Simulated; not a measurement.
Terminations of the (111) surface of fcc Pt, measured from the surface 'clean 1x1'. Atoms come from or go to: Au: fcc Au, Hf: hcp Hf, In: tetragonal indium, Ir: fcc Ir, Mn: fcc-type Mn, layered antiferromagnet, Ni: fcc Ni, ferromagnetic, Pd: fcc Pd, Pt: fcc Pt, Se: trigonal Se, Sn: beta tin, Ti: hcp Ti. ΔE is the energy of forming the row's surface from that one (negative: more stable at these reservoirs); the vacuum level's shift is aligned on the shared bottom. No zero-point or thermal terms. These are constructed structures in small cells; real faces may alloy, dewet or reconstruct in larger ones, and not all known structures of the face are among them. The clean slab has six Pt planes, about 11 Å thick; added layers come on top of these. Fermi-Dirac smearing of 0.1 eV. Bottom of the slabs: a bare face, its two planes held. Relaxed from the named starts with such symmetry as they have, on meshes of like density; energies extrapolated to zero smearing; no spin-orbit coupling, no U. Spin-polarised runs, if any, are marked in brackets, and their order is one that fits the cell; the others ran without spin. A dash marks a value that is undefined for that row (no clear gap, or no work function of a gapped slab) or was not read reliably on its mesh.

The numbers are results of PBE (plane waves to 420 eV, PAW), not measurements.

```
surface                                                                               atoms added per 1x1  ΔE per 1x1 (eV)  shift of the vacuum level (eV)  work function (eV)
-----------------------------------------------------------------------------------  --------------------  ---------------  ------------------------------  ------------------
(√3x√3)R30° surface alloy, In on one Pt site of the top plane                        +0.333 In, -0.333 Pt              [?]                           -0.84                4.84
a pseudomorphic layer of Ni in the host's stacking [spin, 1.2 μB a cell]                            +1 Ni             0.35                           -0.85                4.83
a pseudomorphic layer of Hf in the host's stacking                                                  +1 Hf             0.00                           -1.02                4.66
p(2x2) layer of Sn, one a cell, on the site that continues the host's stacking                   +0.25 Sn            -0.43                           -1.34                4.34
(√3x√3)R30° surface alloy, Pd on one Pt site of the top plane                        +0.333 Pd, -0.333 Pt            -0.01                           -0.16                5.53
(√3x√3)R30° layer of Sn, one a cell, on the site that continues the host's stacking             +0.333 Sn            -0.57                           -1.43                4.25
a pseudomorphic layer of Ir in the other hollow                                                     +1 Ir             0.70                           -0.03                5.65
a layer of Au in place of the third plane                                                    +1 Au, -1 Pt              [?]                            0.06                5.75
(√3x√3)R30° surface alloy, Ti on one Pt site of the top plane                        -0.333 Pt, +0.333 Ti            -0.88                           -0.54                5.16
p(2x2) layer of Se, one a cell, on the site that continues the host's stacking                   +0.25 Se              [?]                           -1.01                4.67
(√3x√3)R30° layer of In, one a cell, on the site that continues the host's stacking             +0.333 In              [?]                           -1.39                4.29
a layer of Mn in place of the third plane [spin, 3.7 μB a cell]                              +1 Mn, -1 Pt              [?]                            0.05                5.76
```

### Question
What belongs in the gaps?

### Answer

- (√3x√3)R30° surface alloy, In on one Pt site of the top plane, ΔE per 1x1 (eV): -0.58
- a layer of Au in place of the third plane, ΔE per 1x1 (eV): 0.16
- p(2x2) layer of Se, one a cell, on the site that continues the host's stacking, ΔE per 1x1 (eV): -0.48
- (√3x√3)R30° layer of In, one a cell, on the site that continues the host's stacking, ΔE per 1x1 (eV): -0.41
- a layer of Mn in place of the third plane [spin, 3.7 μB a cell], ΔE per 1x1 (eV): -0.62
